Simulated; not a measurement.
Starting structure for the (321) surface of germanium in its 1x1 cell, relaxed from an ideal cut (the real face may reconstruct), outermost plane spacing 0.77 Å in the ideal cut, from a spin-polarised start.

```
CELL_PARAMETERS angstrom
      7.05453     0.00000     0.00000
     -2.35151     8.79855     0.00000
      0.00000     0.00000    27.00000
ATOMIC_POSITIONS crystal
  Ge 0.42857 0.78571 0.30044
  Ge 0.17857 0.53571 0.30044
  Ge 0.85714 0.57143 0.32895
  Ge 0.60714 0.32143 0.32895
  Ge 0.28571 0.35714 0.35746
  Ge 0.03571 0.10714 0.35746
  Ge 0.71429 0.14286 0.38597
  Ge 0.46429 0.89286 0.38597
  Ge 0.14286 0.92857 0.41448
  Ge 0.89286 0.67857 0.41448
  Ge 0.57143 0.71429 0.44298
  Ge 0.32143 0.46429 0.44298
  Ge 0.00000 0.50000 0.47149
  Ge 0.75000 0.25000 0.47149
  Ge 0.42857 0.28571 0.50000
  Ge 0.17857 0.03571 0.50000
  Ge 0.85714 0.07143 0.52851
  Ge 0.60714 0.82143 0.52851
  Ge 0.28571 0.85714 0.55702
  Ge 0.03571 0.60714 0.55702
  Ge 0.71429 0.64286 0.58552
  Ge 0.46429 0.39286 0.58552
  Ge 0.14286 0.42857 0.61403
  Ge 0.89286 0.17857 0.61403
  Ge 0.57143 0.21429 0.64254
  Ge 0.32143 0.96429 0.64254
  Ge 0.00000 0.00000 0.67105
  Ge 0.75000 0.75000 0.67105
  Ge 0.42857 0.78571 0.69956
  Ge 0.17857 0.53571 0.69956
```

These are PBE (plane waves to 420 eV, PAW) values and carry that method's errors.

Slab: 30 atoms, 10.8 Å thick at the start; k 4x3x1, smearing 0.025 eV, dipole-corrected; all atoms relaxed; held to the start's symmetry, so lower structures may exist; spin-polarised from one start with parallel moments (other orders not tried), no spin-orbit, no U.

Q: Which atoms move most when this structure relaxes, how far, and what energy is gained?

A: the energy falls by 2.65 eV; like top atoms buckled by 0.6 Å. The run ends with a moment of 0.0 μB a cell, a value that depends on the mesh. Moves over a fifth of the largest (Å, atoms counted from 1):

| atom | Δx | Δy | Δz |
|---|---|---|---|
| Ge1 | 0.75 | -0.14 | -0.04 |
| Ge2 | 0.04 | 0.50 | 0.57 |
| Ge29 | -0.04 | -0.50 | -0.57 |
| Ge30 | -0.75 | 0.14 | 0.04 |
| Ge4 | -0.02 | 0.28 | 0.54 |
| Ge27 | 0.02 | -0.28 | -0.54 |
| Ge6 | -0.02 | -0.15 | -0.48 |
| Ge25 | 0.02 | 0.15 | 0.48 |
| Ge3 | -0.30 | 0.31 | -0.13 |
| Ge28 | 0.30 | -0.31 | 0.13 |
| Ge9 | -0.06 | 0.09 | -0.14 |
| Ge22 | 0.06 | -0.09 | 0.14 |
| Ge5 | -0.15 | -0.06 | 0.03 |
| Ge26 | 0.15 | 0.06 | -0.03 |

Path of the relaxation:

| step | E − E_final (eV) | largest force component (eV/Å) |
|---|---|---|
| 1 | 2.652 | 0.467 |
| 2 | 1.949 | 0.801 |
| 3 | 1.335 | 0.560 |
| 4 | 0.797 | 0.336 |
| 6 | 0.143 | 0.371 |
| 7 | 0.039 | 0.134 |
| 9 | 0.001 | 0.024 |
| 10 | 0.000 | 0.009 |
